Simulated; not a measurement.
Take MgInGaO4 (space group R3m, No. 160; a = 3.344 Å, c = 25.299 Å (hexagonal axes); a hypothetical phase, not in the database extracts checked) as the base.

Levels (PAW): PBEsol (420 eV, without spin-orbit coupling); r2SCAN (500 eV, without spin-orbit coupling).

The geometry is relaxed with PBEsol.

| Item | Value |
|---|---|
| PBEsol lowest conduction level above the VBM at special points | Γ 2.07 eV; T 3.23 eV; L 5.72 eV; F 5.82 eV |
| PBEsol pressure | 0.00 GPa |
| PBEsol gap character | indirect, Γ–S₀ (36 % along) → Γ |

Question: How does going to r2SCAN change the lowest conduction level above the VBM at special points, pressure and gap character?

Answer: The lowest conduction level above the VBM at special points goes from Γ 2.07 eV; T 3.23 eV; L 5.72 eV; F 5.82 eV to Γ 2.73 eV; T 3.81 eV; L 6.51 eV; F 6.59 eV; the pressure goes from zero to -0.85 GPa; the gap character changes from indirect, Γ–S₀ (36 % along) → Γ to indirect, F → Γ.

Single points use the geometry relaxed with PBEsol. Their cutoffs differ, which shifts pressures a little. Whether these cells are dynamically stable was not tested.
